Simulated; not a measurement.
# PBE against PBEsol: Cu2Se

Consider Cu₂Se in the anti-fluorite structure (space group Fm-3m, No. 225; a = 5.834 Å; a model cell, its experimental status unchecked).

(Cell as relaxed with PBE.)

Levels (PAW): PBE (420 eV, scalar-relativistic without spin-orbit coupling); PBEsol (420 eV, without spin-orbit coupling).

Each level relaxes its own structure.

| quantity | PBE | PBEsol |
|---|---|---|
| volume per atom | 16.55 Å³ | 15.58 Å³ |
| lattice parameter a | 5.834 Å | 5.719 Å |
| band gap | zero | zero |

PBE's volume per atom lies 0.964 Å³ above PBEsol's (6.2 %); PBE's lattice parameter a lies 0.1156 Å above PBEsol's (2.0 %); the two agree on the band gap. Neither level is exact; PBEsol is the comparison here, not a measurement.

Stability against distortions was not tested. The final runs are not spin-polarised. The zero or small gap of Cu2Se can change with the level of theory.
